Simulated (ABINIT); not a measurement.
Converging the plane-wave cutoff: ZnS (R3m, 2 atoms in the cell)

```
CELL_PARAMETERS angstrom
      0.00000     2.71853     2.71853
      2.71853     0.00000     2.71853
      2.71853     2.71853     0.00000
ATOMIC_POSITIONS crystal
  Zn 0.00531 0.00531 0.00531
  S  0.25000 0.25000 0.25000
```

Method of the run: PBE, PAW (JTH v2.0 PBE PAW) (plane waves; ABINIT 10.0.3).

Base settings: pseudos = [Zn.GGA_PBE-JTH.xml, S.GGA_PBE-JTH.xml]; ecut = 60 Ry; pawecutdg = 120 Ry; pawxcdev = 0; occopt = 3; tsmear = 0.02 eV; ngkpt = 3 3 3; nshiftk = 1; shiftk = 0 0 0; potentials = JTH v2.0 PBE PAW.

Moved along: pawecutdg.

The second cell is the first with its lattice scaled by 0.98.

The mesh stays at the base's, so the ladder's end is converged at best in this setting alone.

Only quantities that move along the ladder and can be compared are tabulated; the gap is left out on so coarse a mesh.

The count of work is k-points × plane waves × bands × iterations; it is no time. Core times come from one kind of shared machine, to one figure; runs under 30 s give none.

The starting cell has typed, rounded lattice constants, without a prior relaxation at this level. Its lattice was rescaled by up to half a per cent. One atom was moved a little off its site on purpose.

```tsv
ecut	free energy less the last step's (meV/atom)	energy of the compressed cell less the first (meV/atom)	pressure (GPa)	largest difference of a force vector from the last step's (eV/Å)	count of work / last	core time / last (rough)
20 Ry	1015.08	13.57	-56.83	0.022	0.021	–
24 Ry	116.63	24.49	-5.77	0.014	0.032	–
28 Ry	37.25	29.87	1.21	0.003	0.051	–
30 Ry	34.67	28.96	1.35	0.002	0.045	–
32 Ry	31.52	28.94	1.13	0.002	0.072	–
36 Ry	20.55	28.26	0.87	0.000	0.051	–
42 Ry	6.13	29.00	1.18	0.001	0.12	0.3
48 Ry	2.64	28.80	1.45	0.000	0.15	–
54 Ry	2.33	28.81	1.44	0.000	0.17	0.3
60 Ry	1.60	28.74	1.44	0.000	0.18	–
66 Ry	0.89	28.77	1.44	0.000	0.25	0.3
72 Ry	0.61	28.76	1.46	0.000	0.24	0.3
80 Ry	0.58	28.75	1.46	0.000	0.23	–
90 Ry	0.30	28.77	1.46	0.000	0.31	0.5
104 Ry	0.12	28.80	1.47	0.000	0.46	0.3
120 Ry	0.07	28.79	1.46	0.000	0.52	0.4
144 Ry	0.00	28.80	1.48	0.000	1.0	1
```

Coarsest ecut that holds the forces within 0.01 eV/Å of the last step, with all finer ones: 28 Ry, at 0.051 of the last step's count of work; the step before is off by 0.014 eV/Å.

Coarsest ecut that holds the pressure within 0.2 GPa of the last step, with all finer ones: 48 Ry, at 0.15 of the last step's count of work; the step before is off by 0.29 GPa.

Coarsest ecut that holds the free energy within 5 meV/atom of the last step, with all finer ones: 48 Ry, at 0.15 of the last step's count of work; the step before is off by 6.1 meV/atom.

The energy difference between the two cells stays within 1 meV/atom of the last step's from 30 Ry on, the total only from 66 Ry on: much of the error is common to both cells and cancels.

Two neighbours can agree and both be off: 48 Ry and 54 Ry differ by 0.31 meV/atom in the free energy, yet lie about 2.3 meV/atom from the last step.

At the lowest cutoff the pressure lies 58.3 GPa under the last step's, the usual sign of Pulay stress in an incomplete plane-wave basis.
